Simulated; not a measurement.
A structure of InSe on InSe (facing atoms over hollows or bridges) off equilibrium:

```xyz
8
Lattice="4.0291 0.0000 0.0000 -2.0145 3.4893 0.0000 0.0000 0.0000 31.8600" Properties=species:S:1:pos:R:3 pbc="T T T"
Se     2.0145     1.1631     9.0000
In     0.0000     2.3262    10.2800
In     0.0000     2.3262    13.1000
Se     2.0145     1.1631    14.3800
Se     0.0000     0.0000    17.4800
In     0.0000     2.3262    18.7600
In     0.0000     2.3262    21.5800
Se     0.0000     0.0000    22.8600
```

Method: PBE+D3(BJ) (plane waves to 420 eV, PAW). No spin–orbit coupling. Its k-point mesh 9×9×1, Fermi–Dirac width 0.01 eV. A dipole correction is on.

Problem. What forces act on the atoms (eV/Å, in the order given)?

Solution. 
```
atom     Fx     Fy      Fz
----  -----  -----  ------
Se1   0.000  0.000  -0.084
In2   0.000  0.000   0.208
In3   0.000  0.000  -0.168
Se4   0.000  0.000   0.106
Se5   0.000  0.000  -0.106
In6   0.000  0.000   0.167
In7   0.000  0.000  -0.209
Se8   0.000  0.000   0.085
```
